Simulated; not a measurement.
A calculation on AlB2-type AlB2 returned lattice constant a 3.020 Å, lattice parameter c 3.311 Å, cohesive energy 5.02 eV/atom.

For reference: lattice constant a 3.006 Å (measured, 300 K, no zero-point or thermal correction, Al-deficient sample, Al0.89B2; as tabulated in Loa et al. (2002), arXiv:cond-mat/0206051); lattice parameter c 3.255 Å (measured, 300 K, not corrected to a static lattice, Al-deficient sample, Al0.89B2; as tabulated in Loa et al. (2002), arXiv:cond-mat/0206051).

### Question
Which level of theory produced these numbers?
A) r²SCAN0
B) revPBE
C) PBE-D3(BJ)
D) LDA

### Answer
B, revPBE

The others give: r²SCAN0 2.984 Å, 3.265 Å, 5.30 eV/atom; PBE-D3(BJ) 2.982 Å, 3.242 Å, 5.66 eV/atom; LDA 2.974 Å, 3.231 Å, 6.18 eV/atom.

Unless a cell is named, each level is at its own relaxed cell (LDA 8.25, PBE-D3(BJ) 8.32, r²SCAN0 8.39, revPBE 8.72 Å³/atom).

The program's density-functional and Hartree–Fock values are scalar-relativistic unless marked +SOC, with PAW data made under PBE.
